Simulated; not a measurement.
# Y, thickness series

Start from Y in the hcp (Mg type) structure (space group P6_3/mmc, No. 194).

```
CELL_PARAMETERS angstrom
      3.65564     0.00000     0.00000
     -1.82782     3.16588     0.00000
      0.00000     0.00000     5.67870
ATOMIC_POSITIONS crystal
  Y  0.33333 0.66667 0.75000
  Y  0.66667 0.33333 0.25000
```

Cartesian axes are those of the cell as printed.

Free-standing slabs (1 atom(s) a layer) normal to the z axis with 15 Å of vacuum; in-plane cell held at bulk.

The values are results of PBE/PAW, no SOC, not measurements.

Notes on the quantities. excess energy per area of both faces: slab less bulk energy over the cell's area: twice a surface energy; uncertain by up to 0.10 J/m²; layer's space group: with vacuum.

| change | excess energy per area of both faces | layer's space group | shortest interatomic distance | thickness between the outermost nuclei |
|---|---|---|---|---|
| base | – | – | 3.538 Å | – |
| 1 layer | – | P6/mmm (No. 191) | 3.656 Å | – |
| 2 layers | 1.87 J/m² | P-3m1 (No. 164) | 3.381 Å | 2.64 Å |
| 3 layers | 1.98 J/m² | P-6m2 (No. 187) | 3.482 Å | 5.54 Å |
| 4 layers | 2.02 J/m² | P-3m1 (No. 164) | 3.485 Å | 8.43 Å |
| 5 layers | 2.0 J/m² | P-6m2 (No. 187) | 3.478 Å | 11.26 Å |
| 6 layers | 2.0 J/m² | P-3m1 (No. 164) | 3.482 Å | 14.10 Å |
| 7 layers | 2.0 J/m² | P-6m2 (No. 187) | 3.482 Å | 16.95 Å |

The excess energy carries the mismatch between the slab's and the bulk's meshes. No phonon test of stability was made. All final runs are without spin polarisation.
